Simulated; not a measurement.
Take HgSe in the zinc blende structure (space group F-43m, No. 216; a = 6.260 Å) as the base. Axes: x, y, z lie along the cube axes.

The values are results of Kohn–Sham DFT with the PBE functional, run with PAW and 420 eV plane waves, no SOC, not measurements.

Base values:

```
Quantity           Result
---------------  --------
Volume per atom  30.66 Å³
Pressure          0.0 GPa
```

Perturbation: biaxial strain −2.50 %, plane normal [111], relaxed out of plane (Cartesian); in-plane vectors clamped, the third vector and the atoms free.

Question: What does the calculation give for the volume per atom after the change?

Answer: The volume per atom drops by 0.90 Å³ to 29.76 Å³.

Question: What does the calculation give for the energy relative to the base after the change?

Answer: The energy grows by 9.2 meV/atom.

Question: How does this affect the pressure?

Answer: The pressure (mean of the normal stresses, compression positive) goes from zero to 1.3 GPa.

Stability against distortions was not tested. The final runs are not spin-polarised.
